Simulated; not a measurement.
# What holes 2.0×10^21 cm⁻³ does to HfS2

The parent structure is HfS2 in the CdI2 type structure (space group P-3m1, No. 164; a = 3.6303 Å, c = 5.8790 Å; layered, stacked along the Cartesian z axis).

Modification: hole doping at 2.0×10^21 cm⁻³ (0.134 per cell), with a uniform compensating background at fixed cell and a 300 K Fermi–Dirac width.

The values are results of DFT with r2SCAN+rVV10, PAW potentials and a 500 eV plane-wave cutoff, no spin-orbit coupling, not measurements. k-mesh 19×19×10 (Γ-centred); smearing 0.0259 eV (Fermi–Dirac).

* **Gap between the host's bands**: 1.38 eV (base 1.33 eV)
* **Fermi level relative to the doped band's edge (positive inside the band; to 0.05 eV)**: +0.30 eV

Charged cell with a jellium background: band edges are those of the host's band count, energies are not comparable with the neutral cell, and many-body gap narrowing is missing. With Hf present, leaving out spin-orbit coupling can change the band edges. No phonon test of stability was made.
